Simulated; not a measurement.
Starting geometry of a relaxation of a model of amorphous Al32O48, as a machine-learned potential (CHGNet) and a short ab initio anneal left it, thermal displacements included (the thermostat lags, so the frame can be far hotter than the set 300 K). It is a model cell: composition and starting density were chosen by hand, and all elements were melted together.

```
Al2O3
1.0
    9.77538     0.00000     0.00000
    0.00000     9.77538     0.00000
    0.00000     0.00000     9.77538
Al O
32 48
Cartesian
  6.75169   6.67185   2.98266
  3.32786   1.74610   4.82333
  2.08463   8.03459   7.62611
  2.59877   6.81428   2.44344
  0.34961   3.63327   0.45171
  8.27903   4.60599   2.31627
  9.04546   0.53629   1.13572
  3.05887   2.91754   7.77996
  4.29435   5.54433   7.47703
  0.09335   5.85981   7.61130
  0.09111   2.26953   6.29933
  2.22654   5.90609   9.77139
  1.23917   7.36386   4.82067
  5.09327   4.89401   0.60027
  4.92870   4.52117   4.91331
  1.86434   4.81052   5.01241
  7.05689   4.10362   7.68320
  3.88326   0.30127   9.14530
  9.66181   7.50328   1.90051
  0.65120   0.14354   4.08176
  0.46666   2.72350   3.43689
  5.71137   1.84539   7.10928
  6.91094   2.52738   0.55394
  7.64572   2.50529   4.88584
  6.17193   9.28871   6.24803
  4.63357   9.20962   2.77210
  6.50879   8.84209   0.86611
  1.13484   1.29170   8.67069
  9.18568   8.69973   6.72246
  4.84813   2.57440   2.92288
  4.35898   7.48949   5.19005
  6.63216   6.85687   7.89492
  6.69482   2.42396   8.54328
  1.24507   2.73086   7.67361
  1.29437   6.87449   1.12015
  8.93443   8.65244   0.90002
  0.19048   1.17735   2.60924
  8.19035   3.67874   0.60253
  4.10390   1.07518   3.29532
  9.67060   8.36101   5.19784
  0.31312   7.65927   7.92171
  5.81232   5.53847   8.81443
  5.31835   3.05792   1.32213
  3.46712   3.34814   4.05485
  2.18179   9.44927   8.57198
  5.12280   8.94880   4.85748
  8.56865   6.49639   2.93844
  3.42396   5.12774   5.75579
  3.54133   4.43509   8.71356
  3.67514   7.97746   3.27543
  6.72740   1.22324   5.79595
  3.63684   6.02691   1.09336
  6.58701   5.18191   1.87738
  7.37371   1.03234   1.15300
  8.26990   3.38911   6.46704
  6.05245   3.28322   4.12369
  3.06407   6.77144   8.24420
  7.52831   8.33710   6.74377
  0.07824   0.51798   7.29984
  4.18238   2.46296   6.34806
  5.17150   6.96042   6.90678
  4.79018   0.04923   0.90871
  2.60413   7.96928   5.86734
  0.06361   1.68443   0.13224
  1.07340   3.24484   5.11050
  1.93851   5.79384   3.61934
  5.69536   4.45829   6.65728
  8.60081   3.47223   3.63518
  0.88445   5.98884   5.94899
  5.47756   6.23340   4.40538
  6.88849   7.88616   9.31448
  9.23015   1.34836   4.92728
  3.02431   1.90108   9.24721
  0.97046   8.26380   3.06808
  0.70331   4.95554   9.00787
  8.10961   5.66958   7.69416
  5.06239   0.43436   7.78804
  1.88049   0.84493   4.89706
  0.89734   3.96551   2.06498
  6.24281   8.26942   2.45031
```

These are PBE, scalar-relativistic without spin-orbit coupling (plane waves to 420 eV, PAW) values and carry that method's errors. Sampling: the zone centre alone; Fermi-Dirac width 0.02 eV; no spin polarisation. The cell may change its volume, not its shape.

Cut-offs for bonds: Al-Al 2.66 Å, Al-O 2.28 Å, O-O 1.58 Å. Two cations that share two anions don't count as bonded, nor two that share one unless they lie closer than Al-Al 2.59 Å.

Task: What does the relaxation do?

Result: The energy falls by 150 meV/atom in 9 steps, and the largest force component goes from 3.73 to 0.005 eV/Å. The calculation finished and met its thresholds. The volume changes by +0.2 %, to 935.9 Å³ (the energy change holds a step of up to some meV/atom where a fresh plane-wave basis is taken at the new cell). Stress components of up to 1.2 GPa stay. Mean coordination at one set of cut-offs (metal atoms count anions alone where O, N, F or Cl are present): Al 4.47 to 4.50, O 2.98 to 3.00.

Task: Which 6 atoms move most, and how (Å, apart from the cell's own change and a common shift)?

Result: 
```json
[
 {"atom": "O67", "dx": "0.18", "dy": "-0.49", "dz": "-0.22"},
 {"atom": "O65", "dx": "0.30", "dy": "-0.07", "dz": "-0.41"},
 {"atom": "Al26", "dx": "0.13", "dy": "0.01", "dz": "0.49"},
 {"atom": "O52", "dx": "0.00", "dy": "-0.48", "dz": "0.12"},
 {"atom": "O79", "dx": "-0.43", "dy": "0.05", "dz": "-0.16"},
 {"atom": "Al2", "dx": "-0.36", "dy": "0.21", "dz": "-0.04"}
]
```
